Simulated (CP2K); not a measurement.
**Short convergence ladders for SnTe (I4mm, 2 atoms in the cell)**

```xyz
2
Lattice="4.4466 0.0000 0.0000 2.2233 3.8508 0.0000 2.2233 1.2836 3.6306" Properties=species:S:1:pos:R:3 pbc="T T T"
Sn     0.0354     0.0204    -0.0289
Te     4.4466     2.5672     1.8153
```

Base method: PBEsol, GPW, DZVP-MOLOPT-SR-GTH basis, GTH-PBE potentials (GTH_POTENTIALS) run with CP2K.

Base settings: CUTOFF = 400 Ry; REL_CUTOFF = 50 Ry; SMEAR/METHOD = FERMI_DIRAC; ELECTRONIC_TEMPERATURE = 116.05 K; KPOINTS/SCHEME = MONKHORST-PACK 3 3 3; XC_FUNCTIONAL = PBE:PBESOL; Sn/BASIS_SET = DZVP-MOLOPT-SR-GTH-q4; Sn/POTENTIAL = GTH-PBE-q4; Te/BASIS_SET = DZVP-MOLOPT-SR-GTH-q6; Te/POTENTIAL = GTH-PBE-q6.

**The setting basis**

Level: DFT PBEsol, GPW, TZV2P-MOLOPT-PBE-GTH basis, GTH-PBE potentials (POTENTIAL_UZH).

Moved along: ADDED_MOS, Sn/BASIS_SET, Te/BASIS_SET, CUTOFF, Sn/POTENTIAL.

The level named is the last step's. Rows with q14 treat 14 electrons of Sn as valence and use a cutoff of 500 Ry; rows with q4 treat 4 and use 400 Ry. Steps between the two kinds of row therefore mix the change of potential with that of basis, and only rows of one kind show the convergence of the basis.

The second cell is the first with its lattice scaled by 0.98.

The mesh stays at the base's, so the ladder's end is converged at best in this setting alone.

The sets are ordered by size and need not be nested.

Only quantities that move along the ladder and can be compared are tabulated.

| basis (functions) | energy of the compressed cell less the first (meV/atom) | pressure (GPa) | largest difference of a force vector from the last step's (eV/Å) | gap on the mesh (eV) |
|---|---|---|---|---|
| SZV-MOLOPT-SR-GTH-q4; SZV-MOLOPT-SR-GTH-q6 (8) | 110.08 | 7.05 | 0.004 | 1.675 |
| DZVP-MOLOPT-SR-GTH-q4; DZVP-MOLOPT-SR-GTH-q6 (26) | 48.41 | 2.38 | 0.024 | 1.554 |
| TZVP-MOLOPT-SR-GTH-q4; TZVP-MOLOPT-SR-GTH-q6 (34) | 45.33 | 2.15 | 0.028 | 1.575 |
| DZVP-MOLOPT-PBE-GTH-q14; DZVP-MOLOPT-PBE-GTH-q6 (38) | 22.33 | 0.27 | 0.025 | 1.488 |
| TZV2P-MOLOPT-SR-GTH-q4; TZV2P-MOLOPT-SR-GTH-q6 (44) | 43.30 | 2.00 | 0.029 | 1.559 |
| TZVP-MOLOPT-PBE-GTH-q14; TZVP-MOLOPT-PBE-GTH-q6 (51) | 24.97 | 0.52 | 0.002 | 1.552 |
| TZV2P-MOLOPT-PBE-GTH-q14; TZV2P-MOLOPT-PBE-GTH-q6 (70) | 23.70 | 0.42 | 0.000 | 1.533 |

State of the gap on the mesh at the end of the ladder: over the three q14 rows it goes from 1.488 to 1.552 to 1.533 eV, so it is not shown to be settled.

Coarsest basis (functions) among the q14 rows that holds the forces within 0.01 eV/Å of the last step, with all finer ones: TZVP-MOLOPT-PBE-GTH-q14; TZVP-MOLOPT-PBE-GTH-q6 (51); the q14 row before is off by 0.025 eV/Å.

Among the q14 rows, all three bases hold the pressure within 0.2 GPa of the last step.

**The setting rel cutoff**

The second cell is the first with its lattice scaled by 0.98.

The mesh stays at the base's, so the ladder's end is converged at best in this setting alone.

Only quantities that move along the ladder and can be compared are tabulated.

| REL_CUTOFF | free energy less the last step's (meV/atom) | energy of the compressed cell less the first (meV/atom) | pressure (GPa) | largest difference of a force vector from the last step's (eV/Å) | gap on the mesh (eV) |
|---|---|---|---|---|---|
| 10 Ry | -78.82 | 48.98 | 2.36 | 0.016 | 1.459 |
| 20 Ry | -3.66 | 49.15 | 2.45 | 0.002 | 1.538 |
| 30 Ry | -1.75 | 48.92 | 2.43 | 0.000 | 1.553 |
| 100 Ry | 0.00 | 48.41 | 2.38 | 0.000 | 1.554 |

State of the free energy at the end of the ladder: it rises by 1.75 meV/atom from 30 to 100 Ry, and these rows alone do not show where between the two it settles.

Coarsest REL_CUTOFF that holds the energy of the compressed cell less the first within 0.2 meV/atom: the base's 50 Ry, which gives the same 48.41 meV/atom as 100 Ry; 30 Ry is off by 0.51 meV/atom.

Coarsest REL_CUTOFF that holds the forces within 0.005 eV/Å of the last step, with all finer ones: 20 Ry; the step before is off by 0.016 eV/Å.

On the base run: the starting cell has typed, rounded lattice constants, without a prior relaxation at this level. Its lattice was rescaled by up to half a per cent. One atom was moved a little off its site on purpose. Spin-orbit coupling is off. The 3×3×3 mesh misses the L point, near which the band edges of rocksalt SnTe lie, so the gaps on the mesh are far above the crystal's true gap. Values carry the incompleteness of an atom-centred basis. The potentials were made for another functional than the one used.

Left out of this page: 3 runs of the series outside the window shown, repeating another row's setting, or not comparable.
